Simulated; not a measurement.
Defect migration in rhombohedral LaAlO3: interstitial La, charge state +3. Level of theory: PBE, PAW (plane waves to 420 eV).

Settings: 120 host sites, the relaxed PBE lattice, the Γ point alone, smearing 0.01 eV, spin-restricted, no image-charge correction. Energies are static. Spin-orbit coupling is left out. The charge state is imposed; whether it is stable for some Fermi level was not computed. Sites that were not tried may lie lower.

Barriers: single points on a 2×2×2 k-point mesh shifted by half a step along c at the bands' geometries (they differ from the bands' own by up to 0.08 eV, and are uncertain by about as much).

Relaxed starting cell (atoms counted from 1):

```yaml
crystal:
  lattice:
    - [10.82645, 0.00000, 0.00000]
    - [-5.41323, 9.37598, 0.00000]
    - [0.00000, 0.00000, 13.19325]
  atoms:
    - { symbol: La, position: [0.17004, 0.33231, 0.41123] }
    - { symbol: La, position: [0.16914, 0.83765, 0.41115] }
    - { symbol: La, position: [0.66383, 0.33324, 0.41148] }
    - { symbol: La, position: [0.67820, 0.83777, 0.41189] }
    - { symbol: La, position: [0.16373, 0.33297, 0.91836] }
    - { symbol: La, position: [0.16414, 0.82913, 0.91593] }
    - { symbol: La, position: [0.62654, 0.30637, 0.93595] }
    - { symbol: La, position: [0.66561, 0.83891, 0.92151] }
    - { symbol: Al, position: [0.16681, 0.33354, 0.16604] }
    - { symbol: Al, position: [0.16617, 0.83272, 0.16561] }
    - { symbol: Al, position: [0.66658, 0.33280, 0.17010] }
    - { symbol: Al, position: [0.66594, 0.83275, 0.16782] }
    - { symbol: Al, position: [0.99953, 0.99972, 0.99954] }
    - { symbol: Al, position: [0.99925, 0.49763, 0.01204] }
    - { symbol: Al, position: [0.49409, 0.99274, 0.00236] }
    - { symbol: Al, position: [0.49642, 0.50209, 0.00121] }
    - { symbol: O, position: [0.06087, 0.16227, 0.08787] }
    - { symbol: O, position: [0.07078, 0.66477, 0.08445] }
    - { symbol: O, position: [0.56503, 0.16313, 0.08595] }
    - { symbol: O, position: [0.56266, 0.66029, 0.09105] }
    - { symbol: O, position: [0.10907, 0.43647, 0.07841] }
    - { symbol: O, position: [0.09492, 0.92707, 0.08088] }
    - { symbol: O, position: [0.60173, 0.43101, 0.07771] }
    - { symbol: O, position: [0.59481, 0.92653, 0.08382] }
    - { symbol: O, position: [0.26412, 0.00241, 0.24655] }
    - { symbol: O, position: [0.27459, 0.50400, 0.24409] }
    - { symbol: O, position: [0.77213, 0.00370, 0.24630] }
    - { symbol: O, position: [0.76376, 0.50193, 0.24857] }
    - { symbol: O, position: [0.99998, 0.27708, 0.24973] }
    - { symbol: O, position: [0.00005, 0.76559, 0.24981] }
    - { symbol: O, position: [0.49743, 0.27019, 0.24659] }
    - { symbol: O, position: [0.50259, 0.77268, 0.25295] }
    - { symbol: O, position: [0.22780, 0.23151, 0.25305] }
    - { symbol: O, position: [0.23631, 0.73819, 0.25073] }
    - { symbol: O, position: [0.72537, 0.22940, 0.25528] }
    - { symbol: O, position: [0.73599, 0.73838, 0.25279] }
    - { symbol: O, position: [0.33206, 0.38877, 0.08304] }
    - { symbol: O, position: [0.33109, 0.89977, 0.08354] }
    - { symbol: O, position: [0.83700, 0.39559, 0.09402] }
    - { symbol: O, position: [0.82903, 0.89492, 0.07967] }
    - { symbol: La, position: [0.99993, 0.00481, 0.74971] }
    - { symbol: La, position: [0.11160, 0.55924, 0.69264] }
    - { symbol: La, position: [0.50332, 0.00187, 0.74923] }
    - { symbol: La, position: [0.49652, 0.49839, 0.75023] }
    - { symbol: La, position: [0.99994, 0.99894, 0.24969] }
    - { symbol: La, position: [0.99994, 0.50286, 0.24966] }
    - { symbol: La, position: [0.49832, 0.99887, 0.25058] }
    - { symbol: La, position: [0.50161, 0.50056, 0.24882] }
    - { symbol: Al, position: [0.00035, 0.00017, 0.49986] }
    - { symbol: Al, position: [0.00064, 0.49831, 0.48735] }
    - { symbol: Al, position: [0.50348, 0.00567, 0.49820] }
    - { symbol: Al, position: [0.50579, 0.49861, 0.49705] }
    - { symbol: Al, position: [0.33396, 0.16676, 0.33157] }
    - { symbol: Al, position: [0.33330, 0.66614, 0.32929] }
    - { symbol: Al, position: [0.83308, 0.16668, 0.33336] }
    - { symbol: Al, position: [0.83371, 0.66650, 0.33378] }
    - { symbol: O, position: [0.40486, 0.33156, 0.41568] }
    - { symbol: O, position: [0.39811, 0.82922, 0.42174] }
    - { symbol: O, position: [0.89080, 0.32728, 0.42106] }
    - { symbol: O, position: [0.90477, 0.83197, 0.41866] }
    - { symbol: O, position: [0.43717, 0.09758, 0.40841] }
    - { symbol: O, position: [0.43466, 0.59795, 0.41353] }
    - { symbol: O, position: [0.93893, 0.10124, 0.41154] }
    - { symbol: O, position: [0.92887, 0.59379, 0.41506] }
    - { symbol: O, position: [0.09550, 0.16485, 0.58291] }
    - { symbol: O, position: [0.12135, 0.69021, 0.56186] }
    - { symbol: O, position: [0.60982, 0.17807, 0.57117] }
    - { symbol: O, position: [0.59766, 0.67152, 0.58018] }
    - { symbol: O, position: [0.34131, 0.42595, 0.58113] }
    - { symbol: O, position: [0.34009, 0.95473, 0.58404] }
    - { symbol: O, position: [0.85555, 0.44269, 0.60064] }
    - { symbol: O, position: [0.83103, 0.93786, 0.57804] }
    - { symbol: O, position: [0.08640, 0.40404, 0.56841] }
    - { symbol: O, position: [0.06118, 0.90137, 0.59008] }
    - { symbol: O, position: [0.58020, 0.40955, 0.58058] }
    - { symbol: O, position: [0.56838, 0.90849, 0.59028] }
    - { symbol: O, position: [0.17073, 0.06568, 0.41961] }
    - { symbol: O, position: [0.16274, 0.55857, 0.40523] }
    - { symbol: O, position: [0.66773, 0.05662, 0.41627] }
    - { symbol: O, position: [0.66857, 0.56851, 0.41564] }
    - { symbol: La, position: [0.32168, 0.15950, 0.08750] }
    - { symbol: La, position: [0.33609, 0.66936, 0.08788] }
    - { symbol: La, position: [0.82982, 0.16216, 0.08814] }
    - { symbol: La, position: [0.83075, 0.66848, 0.08821] }
    - { symbol: La, position: [0.33426, 0.17325, 0.57786] }
    - { symbol: La, position: [0.37346, 0.67987, 0.56353] }
    - { symbol: La, position: [0.83612, 0.16923, 0.58113] }
    - { symbol: La, position: [0.83581, 0.66497, 0.58346] }
    - { symbol: Al, position: [0.32517, 0.16211, 0.83146] }
    - { symbol: Al, position: [0.34717, 0.67108, 0.83783] }
    - { symbol: Al, position: [0.82648, 0.15292, 0.83722] }
    - { symbol: Al, position: [0.82501, 0.67589, 0.83762] }
    - { symbol: Al, position: [0.17342, 0.32640, 0.66222] }
    - { symbol: Al, position: [0.17487, 0.85088, 0.66180] }
    - { symbol: Al, position: [0.65274, 0.32394, 0.66156] }
    - { symbol: Al, position: [0.67475, 0.83686, 0.66798] }
    - { symbol: O, position: [0.22161, 0.98686, 0.76047] }
    - { symbol: O, position: [0.26929, 0.50208, 0.74870] }
    - { symbol: O, position: [0.74642, 0.99879, 0.75129] }
    - { symbol: O, position: [0.71301, 0.48774, 0.76023] }
    - { symbol: O, position: [0.25329, 0.25222, 0.74822] }
    - { symbol: O, position: [0.28688, 0.77466, 0.73919] }
    - { symbol: O, position: [0.73049, 0.23272, 0.75082] }
    - { symbol: O, position: [0.77826, 0.76519, 0.73898] }
    - { symbol: O, position: [0.43157, 0.33999, 0.90912] }
    - { symbol: O, position: [0.41988, 0.82935, 0.91873] }
    - { symbol: O, position: [0.91370, 0.31763, 0.93092] }
    - { symbol: O, position: [0.93879, 0.84012, 0.90931] }
    - { symbol: O, position: [0.16900, 0.10673, 0.92153] }
    - { symbol: O, position: [0.14442, 0.58721, 0.89886] }
    - { symbol: O, position: [0.65878, 0.08463, 0.91847] }
    - { symbol: O, position: [0.65984, 0.61458, 0.91543] }
    - { symbol: O, position: [0.40242, 0.07385, 0.91909] }
    - { symbol: O, position: [0.39015, 0.56820, 0.92821] }
    - { symbol: O, position: [0.90458, 0.06933, 0.91635] }
    - { symbol: O, position: [0.87855, 0.56880, 0.93752] }
    - { symbol: O, position: [0.99990, 0.25887, 0.74960] }
    - { symbol: O, position: [0.99994, 0.70944, 0.74966] }
    - { symbol: O, position: [0.48354, 0.22289, 0.73943] }
    - { symbol: O, position: [0.51627, 0.73912, 0.75984] }
    - { symbol: La, position: [0.88832, 0.44761, 0.80673] }
```
Cell charge +3.

End state 1 differs by these moves (Å; atoms that move under 0.25 Å are left out):

| atom | element | Δx | Δy | Δz |
|---|---|---|---|---|
| 6 | La | -0.07 | 0.42 | 0.26 |
| 7 | La | 0.30 | 0.28 | -0.23 |
| 42 | La | -0.85 | -1.60 | 0.00 |
| 66 | O | -0.12 | -0.42 | 0.51 |
| 67 | O | -0.16 | -0.18 | 0.13 |
| 70 | O | 0.08 | -0.32 | -0.04 |
| 71 | O | -0.25 | -0.27 | -0.42 |
| 73 | O | -0.05 | -0.23 | -0.09 |
| 74 | O | 0.14 | -0.10 | -0.25 |
| 86 | La | -0.39 | -0.14 | 0.26 |
| 87 | La | -0.09 | -0.40 | -0.23 |
| 97 | O | 0.03 | 0.28 | -0.28 |
| 98 | O | -0.63 | -0.01 | 0.01 |
| 100 | O | 0.43 | 0.12 | -0.14 |
| 101 | O | -0.01 | 0.25 | 0.16 |
| 102 | O | -0.19 | 0.12 | 0.28 |
| 104 | O | -0.21 | -0.11 | 0.16 |
| 106 | O | 0.32 | 0.11 | -0.04 |
| 107 | O | 0.11 | 0.36 | -0.42 |
| 110 | O | 0.31 | 0.33 | 0.51 |
| 111 | O | 0.08 | 0.24 | 0.13 |
| 114 | O | 0.16 | -0.06 | -0.25 |
| 116 | O | 0.18 | 0.17 | -0.09 |
| 117 | O | 0.12 | -0.42 | -0.14 |
| 118 | O | -0.30 | 0.57 | 0.01 |
| 119 | O | 0.04 | 0.23 | 0.11 |
| 120 | O | -0.22 | -0.16 | -0.28 |
| 121 | La | 0.97 | 1.54 | 0.00 |

Give the forward and backward barriers to end state 1 at the level PBE, PAW.

forward 1.50 eV, backward 1.50 eV; at the saddle point atom 121 has neighbours La at 2.60; O at 2.07, O at 2.24, O at 2.38, O at 2.43, O at 2.55, O at 2.58 Å. The check of the saddle point's order was inconclusive, and it lies on a symmetry element of the cell, where a band can be held.
